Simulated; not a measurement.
## YRu (model structure, within 0.1 Å of Pm-3m, No. 221, 2 atoms in the cell)

Calculation: LDA (PAW).

Numerical settings: plane-wave cutoff 520 eV, 16×16×12 k mesh (along the axes of the cell as run), Fermi–Dirac smearing 0.05 eV, no spin polarisation, scalar-relativistic PAW data made under PBE.

Cell (relaxed at this level):

```
CELL_PARAMETERS angstrom
      3.32146     0.00000     0.00000
      0.00000     3.32146     0.00000
      0.00000     0.00000     3.32535
ATOMIC_POSITIONS crystal
  Y  0.50000 0.50000 0.50000
  Ru 0.00000 0.00000 0.00000
```

```yaml
bulk modulus B0: 135 GPa
```

Note: the run has no spin polarisation, so it can have missed a magnetic state; the bulk modulus is −V dP/dV from two relaxed cells at ±2 % in volume.

Computed values are for the static lattice.

Cost on a shared machine: about 2.6 core-minutes (a rough figure).

A model structure was made by putting elements into a prototype or built by hand; it is no filed structure, need not be a known phase, and can be a saddle point held by its symmetry.
